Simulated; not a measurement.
```yaml
crystal:
  lattice:
    - [4.01929, 0.00000, 0.00000]
    - [0.00000, 4.01929, 0.00000]
    - [0.00000, 0.00000, 32.39993]
  atoms:
    - { symbol: Ba, position: [0.00000, 0.00000, 0.00189] }
    - { symbol: O, position: [0.50000, 0.50000, 0.99996] }
    - { symbol: Ti, position: [0.50000, 0.50000, 0.06351] }
    - { symbol: O, position: [0.50000, 0.00000, 0.06258] }
    - { symbol: O, position: [0.00000, 0.50000, 0.06258] }
    - { symbol: Ba, position: [0.00000, 0.00000, 0.12522] }
    - { symbol: O, position: [0.50000, 0.50000, 0.12451] }
    - { symbol: Ti, position: [0.50000, 0.50000, 0.18731] }
    - { symbol: O, position: [0.50000, 0.00000, 0.18695] }
    - { symbol: O, position: [0.00000, 0.50000, 0.18695] }
    - { symbol: Ba, position: [0.00000, 0.00000, 0.24908] }
    - { symbol: O, position: [0.50000, 0.50000, 0.24908] }
    - { symbol: Ti, position: [0.50000, 0.50000, 0.31086] }
    - { symbol: O, position: [0.50000, 0.00000, 0.31121] }
    - { symbol: O, position: [0.00000, 0.50000, 0.31121] }
    - { symbol: Ba, position: [0.00000, 0.00000, 0.37294] }
    - { symbol: O, position: [0.50000, 0.50000, 0.37366] }
    - { symbol: Ti, position: [0.50000, 0.50000, 0.43465] }
    - { symbol: O, position: [0.50000, 0.00000, 0.43559] }
    - { symbol: O, position: [0.00000, 0.50000, 0.43559] }
    - { symbol: Ba, position: [0.00000, 0.00000, 0.49627] }
    - { symbol: O, position: [0.50000, 0.50000, 0.49820] }
    - { symbol: Nb, position: [0.50000, 0.50000, 0.56298] }
    - { symbol: O, position: [0.50000, 0.00000, 0.55995] }
    - { symbol: O, position: [0.00000, 0.50000, 0.55995] }
    - { symbol: K, position: [0.00000, 0.00000, 0.62528] }
    - { symbol: O, position: [0.50000, 0.50000, 0.62284] }
    - { symbol: Nb, position: [0.50000, 0.50000, 0.68747] }
    - { symbol: O, position: [0.50000, 0.00000, 0.68633] }
    - { symbol: O, position: [0.00000, 0.50000, 0.68633] }
    - { symbol: K, position: [0.00000, 0.00000, 0.74908] }
    - { symbol: O, position: [0.50000, 0.50000, 0.74908] }
    - { symbol: Nb, position: [0.50000, 0.50000, 0.81070] }
    - { symbol: O, position: [0.50000, 0.00000, 0.81183] }
    - { symbol: O, position: [0.00000, 0.50000, 0.81183] }
    - { symbol: K, position: [0.00000, 0.00000, 0.87289] }
    - { symbol: O, position: [0.50000, 0.50000, 0.87532] }
    - { symbol: Nb, position: [0.50000, 0.50000, 0.93519] }
    - { symbol: O, position: [0.50000, 0.00000, 0.93822] }
    - { symbol: O, position: [0.00000, 0.50000, 0.93822] }
```

All values below come from PBE (plane waves to 420 eV, PAW). Scalar-relativistic, without spin–orbit coupling; the runs are not spin-polarised. Its k-point mesh 9×9×1, Fermi–Dirac width 0.05 eV.

This cell holds two materials in layers. Name them, and give its gap.

A (001) superlattice of 4 unit cells of BaTiO3 and 4 of KNbO3 (both in the cubic perovskite type), in-plane lattice that of BaTiO3; the first cation plane of KNbO3 is replaced by that of BaTiO3, so both interfaces are alike; the cell holds Ba5O24Ti4Nb4K3 (BaTiO3 and KNbO3 held in this type, which need not be the stable form; untilted and non-polar, as the cell's symmetry holds it, where a distortion can lie lower).
* **PBE gap of the superlattice by band count**: none or nearly none, so that it is metallic at this level
* **band offsets**: not given, since the middle of a layer isn't like its bulk (the averaged potential bends, or planes rumple or pair)
